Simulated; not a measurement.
In (I4/mmm), PBEsol, DFPT electron-phonon coupling, linearised Boltzmann equation: λ = 0.950, ħω_log = 5.7 meV.

**Question.** Evaluate Tc = (ω_log/1.2) exp[−1.04(1+λ)/(λ − μ*(1+0.62λ))] at μ* = 0.12 and set it beside the Eliashberg results.

**Answer.** ω_log = 66 K and the exponent is −2.67, so Tc ≈ 3.81 K. With Allen and Dynes's correction factors the run gives 4.00 K; the anisotropic Eliashberg equations give Tc 3.8 K (μ* referred to 7.4 meV).

A metal at this level (no band gap). The phonons are harmonic. Spin-orbit coupling is left out. Phonons are Fourier-interpolated between the q points, which in tests on eleven metals of one or two atoms moved the resistivity by up to 6 %, λ by up to 7 % and the logarithmic mean phonon energy by up to 14 %. The run warned that the eigensolver left some states short of its tolerance. Halving the electron mesh (24x24x24) moves the coupling by up to 2 %, Tc by up to 2 %. Smearing 0.20 eV; phonons on a 6x6x6 q mesh, which this run doesn't test.
